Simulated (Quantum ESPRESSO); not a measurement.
**Sensitivity of a calculation on GeS (Pnma, 8 atoms in the cell) to its settings**

```xyz
8
Lattice="10.8939 0.0000 0.0000 0.0000 3.6410 0.0000 0.0000 0.0000 4.5706" Properties=species:S:1:pos:R:3 pbc="T T T"
Ge     9.5022     0.9102     1.6769
Ge     1.3917     2.7307     2.8937
Ge     6.8387     2.7307     3.9622
Ge     4.0553     0.9102     0.6084
S      7.1337     0.9102     2.3529
S      3.7603     2.7307     2.2177
S      9.2072     2.7307     0.0676
S      1.6867     0.9102     4.5030
```

Base run A: LDA (PZ), PSlibrary PAW (LDA) pseudopotentials (Quantum ESPRESSO), self-consistent single point.

Its settings: ecutwfc = 45 Ry; ecutrho = 270 Ry; occupations = smearing; smearing = gaussian; degauss = 0.000734986 Ry; potentials = {Ge: Ge.pz-n-kjpaw_psl.1.0.0.UPF, S: S.pz-n-kjpaw_psl.1.0.0.UPF}; K_POINTS = automatic 2 5 3 0 0 0; conv_thr = 1e-10 Ry; mixing_beta = 0.3.

The starting cell comes from a database of computed structures (which also holds hypothetical and non-ambient phases and stackings), without a prior relaxation at this level. Its lattice was rescaled by a random factor within 2.5 % of one. In the base run, with a pressure of about -4 GPa the cell is away from its equilibrium volume at this level.

ΔF is the free energy per atom less that of run A. A dash stands where there is no value to compare (another energy zero or no entropy term, no result, no spin, no clean gap, or a mesh too coarse for one). Absolute energies have different zeros for different potentials, functionals, Hubbard and dispersion terms and are not compared across them.

Run A gave: pressure (GPa) -4.24; largest force (eV/Å) 0.117; gap on the mesh (eV) 1.039; k-points 12.

Runs:
- B: nosym: default → true
- C: conv_thr: 1e-10 Ry → 7.3e-12 Ry
- D: nbnd: default → 24
- E: degauss: 0.000734986 Ry → 0.036749 Ry
- F: K_POINTS: automatic 2 5 3 0 0 0 → automatic 2 6 5 1 1 1
- G: ecutwfc: 45 Ry → 40 Ry; ecutrho: 270 Ry → 240 Ry
- H: conv_thr: 1e-10 Ry → 1e-09 Ry
- I: use_all_frac: default → true
- J: pseudopotentials: {Ge: Ge.pz-n-kjpaw_psl.1.0.0.UPF, S: S.pz-n-kjpaw_psl.1.0.0.UPF} → {Ge: Ge.pbe-n-kjpaw_psl.1.0.0.UPF, S: S.pbe-n-kjpaw_psl.1.0.0.UPF}; input_dft: default → rvv10 [rVV10]

Q: What does run E change against A?

A: The free energy stays essentially unchanged (within 1 meV/atom), the pressure moves little (-4.24 to -4.25 GPa), the largest force goes from 0.117 to 0.111 eV/Å and the gap on the mesh moves little (1.039 to 1.041 eV).

Q: What does run J change against A?

A: The pressure goes from -4.24 to 1.56 GPa, the largest force goes from 0.117 to 0.375 eV/Å and the gap on the mesh goes from 1.039 to 1.134 eV.

Q: What does run F change against A?

A: The free energy drops by 4.3 meV/atom, the pressure stays near -4.33 GPa while the yy stress (positive for compression) goes from -4.04 to -4.39 GPa, the largest force goes from 0.117 to 0.098 eV/Å and the gap on the mesh goes from 1.039 to 1.457 eV.

```json
[
 {"run": "A", "ΔF (meV/atom)": "0.00", "pressure (GPa)": "-4.24", "largest force (eV/Å)": "0.117", "gap on the mesh (eV)": "1.039", "k-points": "12"},
 {"run": "B", "ΔF (meV/atom)": "0.00", "pressure (GPa)": "-4.24", "largest force (eV/Å)": "0.117", "gap on the mesh (eV)": "1.039", "k-points": "16"},
 {"run": "C", "ΔF (meV/atom)": "0.00", "pressure (GPa)": "-4.24", "largest force (eV/Å)": "0.117", "gap on the mesh (eV)": "1.039", "k-points": "12"},
 {"run": "D", "ΔF (meV/atom)": "0.00", "pressure (GPa)": "-4.24", "largest force (eV/Å)": "0.117", "gap on the mesh (eV)": "1.039", "k-points": "12"},
 {"run": "E", "ΔF (meV/atom)": "-0.47", "pressure (GPa)": "-4.25", "largest force (eV/Å)": "0.111", "gap on the mesh (eV)": "1.041", "k-points": "12"},
 {"run": "F", "ΔF (meV/atom)": "-4.3", "pressure (GPa)": "-4.33", "largest force (eV/Å)": "0.098", "gap on the mesh (eV)": "1.457", "k-points": "9"},
 {"run": "G", "ΔF (meV/atom)": "0.82", "pressure (GPa)": "-4.23", "largest force (eV/Å)": "0.117", "gap on the mesh (eV)": "1.039", "k-points": "12"},
 {"run": "H", "ΔF (meV/atom)": "0.00", "pressure (GPa)": "-4.24", "largest force (eV/Å)": "0.117", "gap on the mesh (eV)": "1.039", "k-points": "12"},
 {"run": "I", "ΔF (meV/atom)": "0.00", "pressure (GPa)": "-4.24", "largest force (eV/Å)": "0.117", "gap on the mesh (eV)": "1.039", "k-points": "12"},
 {"run": "J", "ΔF (meV/atom)": "–", "pressure (GPa)": "1.56", "largest force (eV/Å)": "0.375", "gap on the mesh (eV)": "1.134", "k-points": "12"}
]
```
